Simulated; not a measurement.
A bare Cu wire along [111], 19 atoms a period, relaxed period 6.082 Å, atoms relaxed at each strain.

| strain | energy (meV a period) | axial force (nN) |
|---|---|---|
| -0.015 | +24.9 | -0.89 |
| +0.015 | +25.2 | +0.90 |

Calculation: PBE (plane waves to 420 eV, PAW). Mesh 1×1×10. No spin polarisation. Periodic along z alone, with about 11 Å of vacuum beside it. An idealised model, cut from the bulk lattice. It keeps the symmetry and period of its start, so it need not be a minimum against all distortions. Buckling under compression is shut out by symmetry and the short period. Energies are free energies at a Fermi–Dirac width of 0.05 eV, from the unstrained cell.

Largest distance between nuclei across the axis 5.6 Å.

Q: Work out the axial stiffness dF/dε in two ways, and what it means for a modulus.

A: From the forces: (+0.90 − (-0.89))/0.030 = 59.7 nN. From the energies: (E₊ + E₋)/(ε² c) = 0.0501 eV/(0.015² × 6.082 Å) = 36.61 eV/Å = 58.7 nN. The two agree to within 2 %. A modulus needs an area, which is a convention at this size: a disc as wide as the nuclei (5.6 Å) gives 242 GPa, one 2.5 Å wider 116 GPa.
